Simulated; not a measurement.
Take HfN in the rock salt structure (space group Fm-3m, No. 225; a = 4.548 Å; relaxed with 0.1 eV smearing) as the base. Axes: x, y, z lie along the cube axes.

Calculations: PBE/PAW, no spin-orbit coupling.

Strains are applied to the cell and any free atomic positions relax; under biaxial strain the out-of-plane vector relaxes too.

One change was made to it. Results:

The energy grows by 20 meV/atom; the pressure (mean of the normal stresses, compression positive) goes from zero to 9.7 GPa.

**Question.** Which of these changes matches the shifts?
(A) biaxial strain −0.50 %, plane normal [001], relaxed out of plane
(B) biaxial strain −2.00 %, plane normal [001], relaxed out of plane
(C) biaxial strain −2.50 %, plane normal [001], relaxed out of plane
(D) biaxial strain +3.00 %, plane normal [001], relaxed out of plane
(E) biaxial strain +1.00 %, plane normal [001], relaxed out of plane

**Answer.** B, biaxial strain −2.00 %, plane normal [001], relaxed out of plane. For comparison, the energy relative to the base in the other runs: biaxial strain −0.50 %, plane normal [001], relaxed out of plane gives +1.2 meV/atom; biaxial strain +1.00 %, plane normal [001], relaxed out of plane gives +4.5 meV/atom; biaxial strain −2.50 %, plane normal [001], relaxed out of plane gives +32 meV/atom; biaxial strain +3.00 %, plane normal [001], relaxed out of plane gives +38 meV/atom.

Whether these cells are dynamically stable was not tested. The final runs are not spin-polarised. An odd electron count without spin: HfN.
